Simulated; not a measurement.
# One Al atom replaced by Si at boundaries of Al (fcc)

Method: PBE (plane waves to 420 eV, PAW).

One solute atom a bicrystal cell (high coverage: the cell's repeats make rows of Si along the tilt axis, with atoms 2.9 Å apart, or 4.0 Å at Σ5, so these aren't energies of isolated solutes), four sites near a boundary against the site farthest from both (only 3.8 to 5.0 Å away); the lowest of the four is given, negative where the solute is drawn in.

No spin-orbit coupling.

```
boundary                         segregation energy (eV)
-------------------------------  -----------------------
Σ17 (223) [1-10] symmetric tilt                        ?
Σ11 (113) [1-10] symmetric tilt                    -0.14
Σ3 (112) [1-10] symmetric tilt                    -0.098
Σ5 (310) [001] symmetric tilt                          ?
Σ9 (221) [1-10] symmetric tilt                     -0.20
```

Task: Some entries are withheld; supply them.

Result: 
- Σ17 (223) [1-10] symmetric tilt, segregation energy (eV): -0.054
- Σ5 (310) [001] symmetric tilt, segregation energy (eV): -0.27
